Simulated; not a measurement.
Start from Zr in the hcp (Mg type) structure (space group P6_3/mmc, No. 194; a = 3.231 Å, c = 5.173 Å). Axes: x lies along a and z along c of the hexagonal cell.

Calculations: unnamed code, PBE, PAW, cutoff 420 eV, no spin-orbit coupling.

For the base:

| Property | Result |
|---|---|
| Pressure | 0.0 GPa |
| Shortest interatomic distance | 6.027 bohr |
| Band gap | zero |

Modification: strain tensor (xx, yy, zz, yz, xz, xy) = (−1.49, −0.25, −1.99, +0.08, +0.11, +0.56) %; the atoms relax in the strained cell.

What does the calculation give for the pressure after the change?

The pressure (mean of the normal stresses, compression positive) goes from zero to 3.8 GPa.

What happens to the largest internal atomic displacement?

The largest internal atomic displacement comes out as 0.014 Å.

Estimate the effect on the energy relative to the base.

The energy grows by 12 meV/atom.

Predict the new shortest interatomic distance.

The shortest interatomic distance falls by 0.1113 bohr (6.027 bohr → 5.915 bohr).

What happens to the band gap?

The band gap remains zero.

Without a gap, meshes like the base's 17×17×9 leave anisotropic stresses uncertain by several tenths of a GPa, and small strain energies with them. No phonon test of stability was made. All final runs are without spin polarisation.
